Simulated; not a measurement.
## AlP: response to strain

Take AlP in the zinc blende structure (space group F-43m, No. 216; a = 5.507 Å) as the base. Axes: x, y, z lie along the cube axes.

Strains are applied to the cell and any free atomic positions relax; under biaxial strain the out-of-plane vector relaxes too; under stress the whole cell relaxes.

All numbers come from PBE (PAW, no spin-orbit coupling), earlier PAW set.

```json
[
 {"variant": "base", "band gap": "1.63 eV", "space group": "F-43m (No. 216)", "gap character": "–", "volume per atom": "20.88 Å³"},
 {"variant": "biaxial strain +4.47 %, plane normal [110], relaxed out of plane", "band gap": "1.36 eV", "space group": "Imm2 (No. 44)", "gap character": "indirect, Γ → X", "volume per atom": "22.29 Å³"},
 {"variant": "biaxial strain +3.69 %, plane normal [111], relaxed out of plane", "band gap": "(withheld)", "space group": "R3m (No. 160)", "gap character": "indirect, Γ → F", "volume per atom": "22.05 Å³"},
 {"variant": "tensor shear ε_yz = +3.54 %", "band gap": "1.09 eV", "space group": "Imm2 (No. 44)", "gap character": "indirect, Γ → X", "volume per atom": "20.85 Å³"},
 {"variant": "uniaxial stress, 5 GPa compression along z", "band gap": "(withheld)", "space group": "I-4m2 (No. 119)", "gap character": "indirect, Γ → M", "volume per atom": "(withheld)"},
 {"variant": "uniaxial stress, 8 GPa tension along x", "band gap": "1.34 eV", "space group": "I-4m2 (No. 119)", "gap character": "indirect, Γ → X", "volume per atom": "21.53 Å³"}
]
```

Task: Complete the table.

Result: 
- biaxial strain +3.69 %, plane normal [111], relaxed out of plane, band gap: 1.43 eV
- uniaxial stress, 5 GPa compression along z, band gap: 1.02 eV
- uniaxial stress, 5 GPa compression along z, volume per atom: 20.39 Å³

A biaxial case was relaxed in a doubled cell and then solved in the primitive one. Stability under load was not tested beyond the relaxation. Labels are those of the standard path for the cell's own space group.
